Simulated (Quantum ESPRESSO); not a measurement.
Quantum ESPRESSO run on Co₃Si (P6_3/mmc, 8 atoms in the cell): self-consistent single point

Level of theory: PBEsol, PSlibrary ultrasoft (PBE) pseudopotentials (plane waves; Quantum ESPRESSO).

This input was run:

```fortran
&control
 calculation = 'scf',
 prefix = 'Co3Si',
 outdir = './work',
 pseudo_dir = './',
 tprnfor = .true.,
 tstress = .true.,
/
&system
 ibrav = 4,
 celldm(1) = 9.404164886,
 celldm(3) = 0.79831491064,
 nat = 8,
 ntyp = 2,
 ecutwfc = 50,
 ecutrho = 300,
 occupations = 'smearing',
 smearing = 'cold',
 degauss = 0.0036749,
 input_dft = 'pbesol',
/
&electrons
 conv_thr = 1e-10,
 mixing_beta = 0.5,
/
ATOMIC_SPECIES
Co    58.9332  Co.pbe-n-rrkjus_psl.1.0.0.UPF
Si    28.0850  Si.pbe-n-rrkjus_psl.1.0.0.UPF
ATOMIC_POSITIONS crystal
Co    0.167475000    0.334950000    0.750000000
Co    0.832525000    0.665050000    0.250000000
Co    0.832525000    0.167475000    0.250000000
Co    0.167475000    0.832525000    0.750000000
Co    0.665050000    0.832525000    0.750000000
Co    0.334950000    0.167475000    0.250000000
Si    0.666666667    0.333333333    0.750000000
Si    0.333333333    0.666666667    0.250000000
K_POINTS automatic
5 5 6  0 0 0
```

The program printed (abridged):

```
     file Co.pbe-n-rrkjus_psl.1.0.0.UPF: wavefunction(s)  3D renormalized
     G-vector sticks info
     --------------------
     sticks:   dense  smooth     PW     G-vecs:    dense   smooth      PW
     Sum        1813    1225    361                50429    27429    4399

     bravais-lattice index     =            4
     lattice parameter (alat)  =       9.4042  a.u.
     unit-cell volume          =     574.9970 (a.u.)^3
     number of atoms/cell      =            8
     number of atomic types    =            2
     number of electrons       =        62.00
     number of Kohn-Sham states=           37
     kinetic-energy cutoff     =      50.0000  Ry
     charge density cutoff     =     300.0000  Ry
     scf convergence threshold =      1.0E-10
     mixing beta               =       0.5000
     number of iterations used =            8  plain     mixing
     Exchange-correlation= PBESOL
                           (   1   4  10   8   0   0   0)

     crystal axes: (cart. coord. in units of alat)
               a(1) = (   1.000000   0.000000   0.000000 )
               a(2) = (  -0.500000   0.866025   0.000000 )
               a(3) = (   0.000000   0.000000   0.798315 )

     reciprocal axes: (cart. coord. in units 2 pi/alat)
               b(1) = (  1.000000  0.577350 -0.000000 )
               b(2) = (  0.000000  1.154701  0.000000 )
               b(3) = (  0.000000 -0.000000  1.252639 )

     ./Co.pbe-n-rrkjus_psl.1.0.0.UPF
     Pseudo is Ultrasoft + core correction, Zval =  9.0
     Using radial grid of 1193 points,  6 beta functions with:
     Q(r) pseudized with 0 coefficients

     ./Si.pbe-n-rrkjus_psl.1.0.0.UPF
     Pseudo is Ultrasoft + core correction, Zval =  4.0
     Using radial grid of 1141 points,  6 beta functions with:
     Q(r) pseudized with 0 coefficients

     atomic species   valence    mass     pseudopotential
     Co                9.00    58.93320     Co( 1.00)
     Si                4.00    28.08500     Si( 1.00)

     24 Sym. Ops., with inversion, found (12 have fractional translation)

   Cartesian axes

     site n.     atom                  positions (alat units)
         1        Co     tau(   1) = (   0.0000000   0.2900752   0.5987362  )
         2        Co     tau(   2) = (   0.5000000   0.5759502   0.1995787  )
         3        Co     tau(   3) = (   0.7487875   0.1450376   0.1995787  )
         4        Co     tau(   4) = (  -0.2487875   0.7209878   0.5987362  )
         5        Co     tau(   5) = (   0.2487875   0.7209878   0.5987362  )
         6        Co     tau(   6) = (   0.2512125   0.1450376   0.1995787  )
         7        Si     tau(   7) = (   0.5000000   0.2886751   0.5987362  )
         8        Si     tau(   8) = (  -0.0000000   0.5773503   0.1995787  )

     number of k points=    20  Marzari-Vanderbilt smearing, width (Ry)=  0.0037
                       cart. coord. in units 2pi/alat
        k(    1) = (   0.0000000   0.0000000   0.0000000), wk =   0.0133333
        k(    2) = (   0.0000000   0.0000000   0.2087731), wk =   0.0266667
        k(    3) = (   0.0000000   0.0000000   0.4175462), wk =   0.0266667
   [... 17 lines left out ...]

     Dense  grid:    50429 G-vectors     FFT dimensions: (  54,  54,  48)

     Smooth grid:    27429 G-vectors     FFT dimensions: (  45,  45,  36)

     Initial potential from superposition of free atoms

     starting charge      61.9972, renormalised to      62.0000

     Self-consistent Calculation

     iteration #  1     ecut=    50.00 Ry     beta= 0.50
     Davidson diagonalization with overlap
     ethr =  1.00E-02,  avg # of iterations =  2.0

     Threshold (ethr) on eigenvalues was too large:
     Diagonalizing with lowered threshold

     Davidson diagonalization with overlap
     ethr =  2.86E-04,  avg # of iterations =  5.2

     total energy              =    -477.73789454 Ry
     estimated scf accuracy    <       0.14570033 Ry

     iteration #  2     ecut=    50.00 Ry     beta= 0.50
     Davidson diagonalization with overlap
     ethr =  2.35E-04,  avg # of iterations =  2.0

     total energy              =    -477.75664597 Ry
     estimated scf accuracy    <       0.01582255 Ry

     iteration #  3     ecut=    50.00 Ry     beta= 0.50
     Davidson diagonalization with overlap
     ethr =  2.55E-05,  avg # of iterations =  3.1

     total energy              =    -477.75963098 Ry
     estimated scf accuracy    <       0.00628854 Ry

   [... 9 blocks of this kind left out ...]

     iteration # 13     ecut=    50.00 Ry     beta= 0.50
     Davidson diagonalization with overlap
     ethr =  2.60E-11,  avg # of iterations =  1.0

     total energy              =    -477.76185002 Ry
     estimated scf accuracy    <          5.2E-09 Ry

     iteration # 14     ecut=    50.00 Ry     beta= 0.50
     Davidson diagonalization with overlap
     ethr =  8.45E-12,  avg # of iterations =  3.3

     End of self-consistent calculation

          k = 0.0000 0.0000 0.0000 (  3461 PWs)   bands (ev):

     2.2651   6.0693   9.4394   9.4798   9.4798   9.5755   9.5755   9.9871
    10.0517  10.6355  10.6355  10.9852  10.9852  11.3294  11.9051  12.0086
    12.2282  12.4184  12.4184  12.5416  12.5416  13.3570  13.3570  13.4945
    13.4945  13.8004  13.8004  13.8329  13.8329  13.8789  14.6073  14.7540
    14.7869  14.8855  15.3016  15.3016  16.0901

          k = 0.0000 0.0000 0.2088 (  3437 PWs)   bands (ev):

     2.5163   5.9280   9.2125   9.5411   9.5411   9.5821   9.7565   9.7565
    10.0594  10.7435  10.7435  10.9357  10.9357  11.3167  11.8263  12.3624
    12.4368  12.4368  12.4757  12.5820  12.5820  13.3317  13.3317  13.3563
    13.3563  13.6043  13.8023  13.8023  13.8194  13.8194  14.4819  14.6761
    14.7780  14.8074  15.0867  15.0867  15.9288

   [... 18 blocks of this kind left out ...]

     the Fermi energy is    14.2282 ev

!    total energy              =    -477.76185002 Ry
     estimated scf accuracy    <          1.3E-11 Ry
     smearing contrib. (-TS)   =      -0.00035441 Ry
     internal energy E=F+TS    =    -477.76149562 Ry

     The total energy is F=E-TS. E is the sum of the following terms:
     one-electron contribution =     -16.51535882 Ry
     hartree contribution      =      91.61504773 Ry
     xc contribution           =    -206.36544960 Ry
     ewald contribution        =    -346.49573492 Ry

     convergence has been achieved in  14 iterations

     Forces acting on atoms (cartesian axes, Ry/au):

     atom    1 type  1   force =     0.00000000   -0.00940452    0.00000000
     atom    2 type  1   force =     0.00000000    0.00940452   -0.00000000
     atom    3 type  1   force =     0.00814455   -0.00470226    0.00000000
     atom    4 type  1   force =    -0.00814455    0.00470226    0.00000000
     atom    5 type  1   force =     0.00814455    0.00470226    0.00000000
     atom    6 type  1   force =    -0.00814455   -0.00470226   -0.00000000
     atom    7 type  2   force =    -0.00000000   -0.00000000   -0.00000000
     atom    8 type  2   force =    -0.00000000    0.00000000    0.00000000

     Total force =     0.023036     Total SCF correction =     0.000007

          total   stress  (Ry/bohr**3)                   (kbar)     P=     -137.63
  -0.00091852  -0.00000000   0.00000000         -135.12       -0.00        0.00
  -0.00000000  -0.00091852  -0.00000000           -0.00     -135.12       -0.00
   0.00000000  -0.00000000  -0.00096974            0.00       -0.00     -142.65

   JOB DONE.
```

The run converged in 14 iterations.

The starting cell comes from a database of computed structures (which also holds hypothetical and non-ambient phases and stackings), without a prior relaxation at this level. Spin polarisation is off, so this is the non-magnetic state; a compound this rich in cobalt is likely to be ferromagnetic, and its energy, forces and pressure would then differ. With a pressure of about -14 GPa the cell is away from the equilibrium volume of the non-magnetic state at this level.

Cost on one core of a shared machine: roughly 2 min.
